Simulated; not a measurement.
Response to strain in GaCuSe2

Take GaCuSe₂ in the chalcopyrite structure (space group I-42d, No. 122; a = 5.508 Å, c = 10.962 Å) as the base. Axes: x, y, z lie along a, b, c of the conventional cell.

Strains are applied to the cell and any free atomic positions relax.

Level of theory: LDA (PAW, scalar-relativistic without spin-orbit coupling).

Notes on the quantities. energy relative to the base: free energy F.

```tsv
uniaxial strain ε_xx (%)	energy relative to the base (meV/atom)
-3	6.4
-2.25	3.5
-1.5	1.6
-0.75	?
0	0.0
```

Q: Fit ΔE = Aε² + Bε³ (ε in %) to the rows shown and predict the withheld row.

A: Least squares on the printed values gives A = 0.670 and B = -0.013 meV/atom (largest residual 0.0 meV/atom); this predicts 0.4 meV/atom, and the run gives 0.4 meV/atom, in agreement.

Whether these cells are dynamically stable was not tested. The final runs are not spin-polarised.
